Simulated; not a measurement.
Response to strain in CdSe

Start from CdSe in the wurtzite structure (space group P6_3mc, No. 186; a = 4.383 Å, c = 7.155 Å). Axes: x lies along a and z along c of the hexagonal cell.

Strains are applied to the cell and any free atomic positions relax; under biaxial strain the out-of-plane vector relaxes too.

Levels (PAW, earlier PAW set): PBE (420 eV, no spin-orbit coupling); r2SCAN (500 eV, without spin-orbit coupling).

The base cell above is that of PBE; each level relaxes its own structures.

| case | band gap, PBE | band gap, r2SCAN |
|---|---|---|
| biaxial strain −2.94 %, plane normal [001], relaxed out of plane | 0.49 eV | 1.01 eV |
| biaxial strain −0.20 %, plane normal [001], relaxed out of plane | 0.54 eV | … |
| isotropic strain −2.38 % | 0.70 eV | … |
| isotropic strain +3.74 % | 0.31 eV | 0.84 eV |
| isotropic strain +3.81 % | 0.30 eV | 0.83 eV |

Problem. Some entries are withheld; estimate them.

Solution. 
- biaxial strain −0.20 %, plane normal [001], relaxed out of plane, band gap, r2SCAN: 1.10 eV
- isotropic strain −2.38 %, band gap, r2SCAN: 1.27 eV

PBE lies below r2SCAN in every row, by roughly 0.5 eV to 0.6 eV. They put the cases in the same order.

Stability against distortions was not tested.
